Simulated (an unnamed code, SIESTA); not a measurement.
A SIESTA input for a self-consistent single point of Zr2Sb3Pd (P-4m2, 6 atoms in the cell) (DFT, LDA PW92, numerical atomic orbitals TZP, PseudoDojo LDA standard norm-conserving potentials (rewritten from UPF to PSML)):

```
# files in the folder: Zr.psml Sb.psml Pd.psml (PseudoDojo LDA standard)
SystemName  Zr2Sb3Pd
SystemLabel Zr2Sb3Pd

NumberOfAtoms                6
NumberOfSpecies              3
%block ChemicalSpeciesLabel
  1 40 Zr
  2 51 Sb
  3 46 Pd
%endblock ChemicalSpeciesLabel
LatticeConstant              1.0 Ang
%block LatticeVectors
     3.961260000    0.000000000    0.000000000
     0.000000000    3.961260000    0.000000000
     0.000000000    0.000000000    8.738920000
%endblock LatticeVectors
AtomicCoordinatesFormat      Bohr
%block AtomicCoordinatesAndAtomicSpecies
     3.742848254    0.000000000   12.207105941  1
     0.000000000    3.742848254    4.307059484  1
     3.742848254    0.000000000    6.337641265  2
     0.000000000    3.742848254   10.176524160  2
     0.000000000    0.000000000    0.000000000  2
     3.742848254    3.742848254    0.000000000  3
%endblock AtomicCoordinatesAndAtomicSpecies

XC.functional                LDA
XC.authors                   PW92
PAO.BasisSize                TZP
PAO.EnergyShift              0.01 Ry
MeshCutoff                   350 Ry
%block kgrid.MonkhorstPack
    7   0   0  0.0
    0   7   0  0.0
    0   0   3  0.0
%endblock kgrid.MonkhorstPack
OccupationFunction           MP
OccupationMPOrder            0
ElectronicTemperature        136.0 meV

MaxSCFIterations             150
SCF.Mixer.Method             Pulay
SCF.Mixer.Weight             0.2
SCF.Mixer.History            8
SCF.DM.Tolerance             1.0E-04
Diag.ParallelOverK           true
WriteForces                  true
Charge.Mulliken              end
```

**Question.** Write the same calculation as an input for the unnamed code.

**Answer.** One input that does it (others would too):

Unnamed-code input:
```yaml
crystal:
  lattice:
    - [3.961260, 0.000000, 0.000000]
    - [0.000000, 3.961260, 0.000000]
    - [0.000000, 0.000000, 8.738920]
  atoms:
    - { symbol: Zr, position: [0.500000, 0.000000, 0.739190] }
    - { symbol: Zr, position: [0.000000, 0.500000, 0.260810] }
    - { symbol: Sb, position: [0.500000, 0.000000, 0.383770] }
    - { symbol: Sb, position: [0.000000, 0.500000, 0.616230] }
    - { symbol: Sb, position: [0.000000, 0.000000, 0.000000] }
    - { symbol: Pd, position: [0.500000, 0.500000, 0.000000] }
kpoints:
  mp_grid:
    grid: [7, 7, 3]
hamiltonian:
  xc: lda
  pseudopotentials:
    paw: { folder: ./paw }
    kind: paw
scf:
  occupations:
    method: gaussian
    width: 0.01 Ry
output:
  forces: true
  eigenvalues: true
  stress: true
```

Basis settings and potentials, where a program has them, do not carry over. This input uses DFT, LDA (PW92), plane waves, PAW files made with PBE. LDA parametrisations can differ slightly between programs. The width in Ry is rounded to four decimals.

The starting cell comes from a database of computed structures (which also holds hypothetical and non-ambient phases and stackings), without a prior relaxation at this level.
